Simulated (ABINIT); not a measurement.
σxx against uniaxial strain in rock-salt CaO (space group 225): C11 (ABINIT, LDA)

```xyz
2
Lattice="0.0000 2.3519 2.3519 2.3166 0.0000 2.3519 2.3166 2.3519 0.0000" Properties=species:S:1:pos:R:3 pbc="T T T"
Ca     0.0000     0.0000     0.0000
O      2.3166     2.3519     2.3519
```

Level of theory: LDA (PW92), norm-conserving pseudopotentials (PseudoDojo nc-sr-04 LDA standard) (plane waves; ABINIT). Settings: pseudos = [Ca.upf, O.upf]; ecut = 55 Ha; occopt = 3; tsmear = 0.00036749 Ha; ngkpt = 14 14 14; nshiftk = 1; shiftk = 0 0 0; potentials = PseudoDojo nc-sr-04 LDA standard; nband = 13; kptopt = 1; nstep = 100; tolvrs = 1e-11. The cell above is the first row's. The rows stretch one cube axis (x) by the strain ε and hold the other two. Stress is positive in tension. In all rows fractional positions and the k mesh are held.

```
ε (%)  σxx (GPa)
-----  ---------
-1.5       -4.31
-1.0       -2.78
-0.5       -1.35
0.0         0.00
0.5         1.27
1.0         2.45
1.5         3.57
2.0            ?
```

Taking a parabola for σxx over the 7 complete rows: Least squares gives σxx = 0.000 + 2.6229·ε - 0.1648·ε². Residuals (row less fit): -0.005, 0.008, 0.003, 0.000, 0.000, -0.008, 0.006; standard error 0.007 (degrees of freedom: 4). The slope at ε = 0, 2.6229 GPa per cent, gives C11 ≈ 100 × 2.6229 = 262 GPa, for the static lattice.

**Question.** Estimate the missing σxx (ε = 2.0); what did the run itself give?

**Answer.** σxx = 0.000 + 2.6229 × 2.0 - 0.1648 × 2.0² = 4.587 GPa. The calculation gives 4.61 GPa, 0.023 GPa above the prediction (0.3 % of the range of σxx in the table). The row lies outside the fitted rows, so this is an extrapolation. From the scatter of the fitted rows alone, a prediction at this place has a standard error of 0.013 GPa, so the miss is 1.8 times that.

Carrying the step between the two nearest rows on in a straight line would have given 4.69, off by 0.08; series whose last step already gives the withheld value aren't shown. The reference cell has the volume at which an earlier scan in this program and functional put its minimum by a fit. The runs keep the symmetry of the cell, so they don't test it for distortions. The unstrained cell stands at a pressure of 0.00 GPa, and the constants belong to that pressure. By symmetry this strain leaves no force on the atoms; the largest in the rows is 0.000 eV/Å. Cutoffs and mesh are single choices, not tested for convergence of this quantity. Series with a scatter that would blur these digits, or in which a gap closes, are not shown. Strain series were run only where this level's volume lies within 10 % of a first guess from the measured size.
